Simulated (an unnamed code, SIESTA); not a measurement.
An unnamed-code input for a self-consistent single point of Co4N (Pm-3m, 5 atoms in the cell) (DFT, LDA (PW92), plane waves, PAW files made with PBE):

Unnamed-code input:
```yaml
# Co4N
crystal:
  lattice:
    - [3.709530, 0.000000, 0.000000]
    - [0.000000, 3.709530, 0.000000]
    - [0.000000, 0.000000, 3.709530]
  atoms:
    - { symbol: Co, position: [0.500000, 0.000000, 0.000000], spin: 3.0 }
    - { symbol: Co, position: [0.000000, 0.500000, 0.000000], spin: 3.0 }
    - { symbol: Co, position: [0.000000, 0.000000, 0.500000], spin: 3.0 }
    - { symbol: Co, position: [0.500000, 0.500000, 0.500000], spin: 3.0 }
    - { symbol: N, position: [0.000000, 0.000000, 0.000000] }
kpoints:
  mp_grid: { grid: [9, 9, 9] }
hamiltonian:
  xc: lda
  pseudopotentials: { paw: { folder: ./paw }, kind: paw }
magnetization:
  spin_polarized: true
scf:
  occupations: { method: fermi_dirac, width: 0.0073 Ry }
output:
  forces: true
  eigenvalues: true
  stress: true
```

### Question
Write the same calculation as an input for SIESTA.

### Answer
One input that does it (others would too):

```
# files in the folder: Co.psml N.psml (PseudoDojo LDA standard)
SystemName  Co4N
SystemLabel co4n

NumberOfAtoms                5
NumberOfSpecies              2
%block ChemicalSpeciesLabel
  1 27 Co
  2 7 N
%endblock ChemicalSpeciesLabel
LatticeConstant              1.0 Bohr
%block LatticeVectors
     7.009995751    0.000000000    0.000000000
     0.000000000    7.009995751    0.000000000
     0.000000000    0.000000000    7.009995751
%endblock LatticeVectors
AtomicCoordinatesFormat      Fractional
%block AtomicCoordinatesAndAtomicSpecies
     0.500000000    0.000000000    0.000000000  1
     0.000000000    0.500000000    0.000000000  1
     0.000000000    0.000000000    0.500000000  1
     0.500000000    0.500000000    0.500000000  1
     0.000000000    0.000000000    0.000000000  2
%endblock AtomicCoordinatesAndAtomicSpecies

XC.functional                LDA
XC.authors                   PW92
PAO.BasisSize                DZP
PAO.EnergyShift              0.005 Ry
MeshCutoff                   400 Ry
%block kgrid.MonkhorstPack
    9   0   0  0.0
    0   9   0  0.0
    0   0   9  0.0
%endblock kgrid.MonkhorstPack
OccupationFunction           FD
ElectronicTemperature        100.0 meV
Spin                         polarized
%block DM.InitSpin
  1 +3.00
  2 +3.00
  3 +3.00
  4 +3.00
  5 +0.00
%endblock DM.InitSpin

MaxSCFIterations             150
SCF.Mixer.Method             Pulay
SCF.Mixer.Weight             0.1
SCF.Mixer.History            6
SCF.DM.Tolerance             1.0E-04
Diag.ParallelOverK           true
WriteForces                  true
Charge.Mulliken              end
```

Basis settings and potentials, where a program has them, do not carry over. This input uses DFT, LDA PW92, numerical atomic orbitals DZP, PseudoDojo LDA standard norm-conserving potentials (rewritten from UPF to PSML). LDA parametrisations can differ slightly between programs. The width in Ry is rounded to four decimals. Both were run: pressure -15.54 GPa in the unnamed code and -16.81 in SIESTA; size of the net moment 1.21 μB/atom in the unnamed code and 1.20 in SIESTA. The unnamed code's pressure is the one without its finite-basis correction.

On SIESTA: the starting cell comes from a database of computed structures (which also holds hypothetical and non-ambient phases and stackings), without a prior relaxation at this level. The magnetic order is the one reached from the typed start; others were not searched systematically. Values carry the incompleteness of an atom-centred basis. With a pressure of about -17 GPa the cell is away from its equilibrium volume at this level.

On the unnamed code: the starting cell comes from a database of computed structures (which also holds hypothetical and non-ambient phases and stackings), without a prior relaxation at this level. The magnetic order is the one reached from the typed start; others were not searched systematically. With a pressure of about -15 GPa the cell is away from its equilibrium volume at this level.
